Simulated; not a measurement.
The reference is HgSe in the zinc blende structure (space group F-43m, No. 216).

```yaml
crystal:
  lattice:
    - [0.00000, 3.12999, 3.12999]
    - [3.12999, 0.00000, 3.12999]
    - [3.12999, 3.12999, 0.00000]
  atoms:
    - { symbol: Se, position: [0.75000, 0.75000, 0.75000] }
    - { symbol: Hg, position: [0.00000, 0.00000, 0.00000] }
```

The other end (x = 1) is CdSe in the zinc blende structure (space group F-43m, No. 216): 29.74 Å³/atom, gap 0.49 eV.

Method: PBE, PAW, cutoff 420 eV, no SOC.

Perturbation: Cd replaces 75.0 % of the Hg, ordered in a cell of 8 atoms (starting symmetry Pmm2) and fully relaxed.

Tabulated Pauling electronegativity and covalent radius: Hg 2.00, 1.32 Å; Cd 1.69, 1.44 Å.

Starting cell:

```xyz
8
Lattice="0.0000 -3.1062 -3.1062 -6.2124 0.0000 0.0000 0.0000 6.2124 -6.2124" Properties=species:S:1:pos:R:3 pbc="T T T"
Se    -1.5531    -1.5531    -1.5531
Se    -4.6593     4.6593    -4.6593
Se    -1.5531     1.5531    -4.6593
Se    -4.6593    -1.5531    -4.6593
Cd     0.0000     0.0000     0.0000
Cd    -3.1062     3.1062    -6.2124
Cd     0.0000     3.1062    -3.1062
Hg    -3.1062     0.0000    -3.1062
```

How does this affect the mean first-shell distances?

The mean first-shell distances comes out as Hg–Se 2.708 Å (end compound 2.711 Å), Cd–Se 2.684 Å (end compound 2.683 Å).

Predict the new deviation of the volume from the linear.

The deviation of the volume from the linear (Vegard-type) interpolation is 0.0 %.

These are small ordered cells, not random alloys; other orderings at the same x differ. Spin-orbit coupling, missing from the scalar runs, can matter with Hg. Stability against distortions was not tested. All final runs are without spin polarisation.
